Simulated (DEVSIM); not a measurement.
System: TiN/AlN/p-InP capacitor, at 300 K.

Layer 1 from the left is AlN, thickness (nm) 2.90. Layer 2 from the left is InP, thickness (nm) 550, Na (cm⁻³) 1.3e18.

Metal gate on the left, work function 4.7 eV. Fixed charge at the semiconductor interface 6.1e10 cm⁻² (in units of +e); no interface traps.

This is a model device: material constants are rounded textbook-type values typed into the input, and sizes, dopings and lifetimes were drawn at random. Values at 300 K.

AlN: gap (eV) 6.1, affinity (eV) 1.9, permittivity 8.5. InP: gap (eV) 1.344, affinity (eV) 4.38, permittivity 12.5, Nc (cm⁻³) 5.7e17, Nv (cm⁻³) 1.1e19.

DEVSIM, 1D Poisson equation in equilibrium, Boltzmann statistics, complete ionisation; no quantum confinement or tunnelling. Metal contacts follow the ideal Schottky-Mott rule: no Fermi-level pinning, no interface dipoles.

**Question.** What does the simulation give for the flat-band voltage, the minimum of the low-frequency capacitance?

**Answer.** flat-band voltage -0.97 V; minimum of the low-frequency capacitance 0.283 μF/cm².
